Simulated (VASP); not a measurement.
# ZrN: energy against volume

ZrN (rock salt, Fm-3m, 12.133 Å³/atom and stress up to 0.03 GPa in the relaxed cell, cube axes along x, y and z) under an equal strain ε along all three axes. PBE in VASP (plane waves, PAW), 600 eV, 16×16×16 Γ-centred mesh, Methfessel-Paxton smearing 0.10 eV; ions are relaxed, or left where forces stay under 0.02 eV/Å, within the symmetry of each cell.

Here V stands for volume and E for E less E0.

```csv
volume (Å³/atom),E less E0 (meV/atom),pressure (GPa)
11.4193,37.36,17.20
11.5950,20.85,12.44
11.7725,9.28,8.00
11.9517,2.40,3.84
12.1328,0.00,-0.03
12.3157,1.84,-3.64
12.5005,7.75,-7.00
12.6870,17.50,-10.14
12.8755,30.91,-13.05
13.2579,?,?
```

The 9 complete rows are fitted with the third-order Birch-Murnaghan form, a cubic in V^(-2/3), E against V. With u = V^(-2/3) - 0.189, the rows have u = 0.008200, 0.006203, 0.004236, 0.002299, 0.000391, -0.001489, -0.003341, -0.005165, -0.006964. Least squares gives E = 0.038 - 335.45·u + 591914·u² + 494622·u³. Residuals (row less fit): 0.000, 0.000, 0.004, -0.001, 0.003, -0.008, 0.003, 0.007, -0.003; standard error 0.006 (degrees of freedom: 5). Its minimum lies at u = 0.000283, so V0 = (0.189283)^(-3/2) = 12.14. There d²E/du² = 1185000 and d³E/du³ = 2968000, so B0 = (4/9) × 12.14^(-7/3) × 1185000 × 0.160218 = 249 GPa (the last factor turns the table's units into GPa), and B0' = 4 + (2/3) × 0.189283 × (2968000)/1185000 = 4.3. B0' rests on the cubic coefficient alone and has a standard error of 0.1 from these residuals.

Task: Estimate the missing E (V = 13.2579); what did the run itself give?

Result: u = -0.010481, so E = 0.038 - 335.45 × (-0.010481) + 591914 × (-0.010481)² + 494622 × (-0.010481)³ = 68.007 meV/atom. The calculation gives 67.98 meV/atom, 0.027 meV/atom below the prediction (0.0 % of the range of E in the table). The row lies outside the fitted rows, so this is an extrapolation. The scatter of the fitted rows lies at the last printed digit.

In a metal these values are sensitive to mesh and smearing; energies are taken to zero smearing, stresses follow the free energy. The runs aren't spin-polarised. Other structures, which can take over under pressure, weren't tried. The same form fitted to the pressure column gives B0' = 4.3; series where the two differ by over 0.4 aren't shown. For ZrN: the electron count is odd and the run is not spin-polarised, which forces a metal. Rows are the converged runs of the series near zero and its far end, less any whose ions stayed unrelaxed beside relaxed ones; series whose fitted rows scatter by over a few per cent of the range, as at a crossing or softening among them, aren't shown in this form.
